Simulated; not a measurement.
Amorphous Si$_{30}$N$_{40}$

A CHGNet melt-quench gave the starting glass, which DFT then relaxed. N atoms were pushed apart under 1.9 Å during the dynamics, to hinder bonds among them. The hot cell started wider than the set density and was brought back towards it in steps. It is the lowest in DFT energy of 2 quenches. It is a model cell: composition and starting density were chosen by hand, and all elements were melted together. No dispersion term was used. Cycles of charging and discharging annealed it further.

Methods: PBE, scalar-relativistic without spin-orbit coupling; r2SCAN, scalar-relativistic without spin-orbit coupling. Geometry, pressure, stress and energy are those of the PBE run. Its sampling: a 2×2×2 Γ-centred mesh; Fermi-Dirac width 0.02 eV; no spin polarisation. Other functionals are single points at the zone centre (r2SCAN at 500 eV), free to take moments where seeds were set. At PBE the levels at the filled edge of the gap are localised (band-tail or defect states), and the nearest spread-out levels lie 2.9 eV apart at the zone centre.

Number of atoms in the cell: 70
Density (volume relaxed, without dispersion): 3.07 g/cm³
Volume per atom: 10.83 Å³
Pressure on a 2×2×2 Γ-centred mesh: -0.03 GPa
Largest force and stress component on that mesh (the relaxation ran on the zone centre alone): 0.12 eV/Å and 6.1 GPa
Energy relative to beta Si3N4 (lowest mix at this level among the phases computed, not always the ambient ones): 0.362 eV/atom
Level gap on a 2×2×2 Γ-centred mesh (PBE): 2.16 eV
Level gap at the zone centre (PBE): 2.18 eV
Level gap at the zone centre (r2SCAN): 2.60 eV

Bonds are counted up to Si-Si 2.60 Å, Si-N 2.22 Å, N-N 1.70 Å. Two cations that share two anions don't count as bonded, nor two that share one unless they lie closer than Si-Si 2.38 Å.

```yaml
Mean coordination of Si by anions: 4.13 (26 with 4, 4 with 5)
Mean coordination of N: 3.10 (1 with 2, 34 with 3, 5 with 4)
Mean Si-N bond: 1.782 Å (spread 0.080 Å, 124 counted)
Bond angle at Si: mean 108.6°, spread 15.6°
```

Its density started from a set value of 3.08 g/cm³. Cooling (nominally 300 K/ps over its main leg) ran many orders faster than in experiment, which tends to leave more defects and strain. A cell of this size samples the disorder only roughly. The volume was free in the relaxation, at fixed shape. Stress components on the final sampling reach 6.1 GPa. On a 2×2×2 Γ-centred mesh force components of up to 0.12 eV/Å stay, since the relaxation ran on the zone centre alone. Cycles of charging lowered its energy after that relaxation.
